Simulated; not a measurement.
This concerns the energy of one form of B2O3 over another. The value is E(A) − E(B), in meV per atom.

A: B2O3 (P-6), 20 atoms in the cell; this is a structure built by hand that this text hasn't matched to a measured one, k-point mesh 6×6×6 on the run's own vectors.
```xyz
20
Lattice="0.0000 0.0000 6.1399 6.6553 0.0000 0.0000 -3.3276 5.7636 0.0000" Properties=species:S:1:pos:R:3 pbc="T T T"
O      2.6496     3.1153     0.0000
B      1.3138     3.4420     0.0000
O      1.0104     4.7898     0.0000
B      3.3276     1.9212     0.0000
O      2.6326     0.7370     0.0000
B     -0.3101     5.1804     0.0000
O     -1.3256     4.2437     0.0000
O      4.7007     1.9113     0.0000
B     -1.0037     2.9049     0.0000
O      0.3153     2.4937     0.0000
O     -0.6805     1.1919     3.0700
B      4.6509     1.5099     3.0700
O      4.3418     2.8639     3.0700
B      0.0000     0.0000     3.0700
O      2.6357     4.5783     3.0700
B      3.0222     3.2729     3.0700
O      2.0041     2.3282     3.0700
O     -1.9552     5.7571     3.0700
B      2.3098     0.9809     3.0700
O      3.6369     0.5715     3.0700
```

B: B2O3 (P-62c), 10 atoms in the cell; this is a structure built by hand that this text hasn't matched to a measured one, k-point mesh 12×12×6 on the run's own vectors.
```
CELL_PARAMETERS angstrom
      4.38771     0.00000     0.00000
     -2.19385     3.79987     0.00000
      0.00000     0.00000     6.66831
ATOMIC_POSITIONS crystal
  O  0.95438 0.28758 0.25000
  B  0.66667 0.33333 0.25000
  B  0.00000 0.00000 0.25000
  O  0.71242 0.66680 0.25000
  O  0.33320 0.04562 0.25000
  O  0.28758 0.95438 0.75000
  B  0.00000 0.00000 0.75000
  B  0.33333 0.66667 0.75000
  O  0.04562 0.33320 0.75000
  O  0.66680 0.71242 0.75000
```

Computed with an electronic-structure code (plane waves, PAW), the program's default PAW set, cutoff 420 eV, 500 eV for r2SCAN. The structures are at rest with PBE+D3(BJ); other levels are single points on them. HSE06 runs on coarser k-point meshes, mended by the PBE difference between the two meshes. Neutral cells; Fermi-Dirac smearing of at most 0.05 eV in the solids, energies taken to zero width. The lattices are those relaxed with PBE+D3(BJ), so at other levels the solids can be strained, which adds to the spread. Larger cells are relaxed from a start prepared with the learned potential CHGNet, on a coarser mesh till forces fall under 0.03 eV/Å, which some starts already meet. A dispersion term (D3(BJ), or D4 for r2SCAN) was computed beside these levels and is taken off wherever the name lacks it. Static lattices, no vibrational contributions. Cells are local rest points, mostly with their start's symmetry.

Task: What value does r2SCAN give?

Result: -22 meV/atom for A less B, so B2O3 (P-6) (A) lies lower.

Task: What do the other levels give, and how wide is the spread?

Result: 
```csv
Functional,value (meV/atom),less r2SCAN
PBE,-26,-4
r2SCAN+D4,-18,4
HSE06,-25,-3
```

The levels span 8 meV/atom, from PBE (-26) to r2SCAN+D4 (-18).

The program is a code for electronic structure.
